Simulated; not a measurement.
## TiSi2: response to strain

Consider TiSi2 (space group Fddd, No. 70; a = 4.806 Å, b = 8.265 Å, c = 8.565 Å). Axes: x, y, z lie along a, b, c of the conventional cell.

Strains are applied to the cell and any free atomic positions relax; under biaxial strain the out-of-plane vector relaxes too.

Method: PBE, PAW, cutoff 420 eV, no spin-orbit coupling, earlier PAW set.

Notes on the quantities. energy relative to the base: free energy F; pressure: mean of the normal stresses, compression positive.

```tsv
variant	energy relative to the base	pressure	volume per atom
base	0 meV/atom	0.0 GPa	14.18 Å³
biaxial strain −4.81 %, plane normal [001], relaxed out of plane	+78 meV/atom	13.7 GPa	13.02 Å³
biaxial strain +2.23 %, plane normal [001], relaxed out of plane	+13 meV/atom	-4.1 GPa	14.72 Å³
biaxial strain +3.56 %, plane normal [001], relaxed out of plane	+31 meV/atom	-6.2 GPa	15.05 Å³
biaxial strain +4.91 %, plane normal [001], relaxed out of plane	+58 meV/atom	-7.9 GPa	15.39 Å³
isotropic strain +0.86 %	+4.1 meV/atom	-3.5 GPa	14.54 Å³
isotropic strain +2.66 %	+37 meV/atom	-9.5 GPa	15.34 Å³
uniaxial strain ε_zz = +0.80 %	+1.1 meV/atom	-1.3 GPa	14.29 Å³
tensor shear ε_yz = −0.28 %	+0.1 meV/atom	0.0 GPa	14.18 Å³
```

Without a gap, meshes like the base's 13×13×13 leave anisotropic stresses uncertain by several tenths of a GPa, and small strain energies with them. Whether these cells are dynamically stable was not tested. All final runs are without spin polarisation.
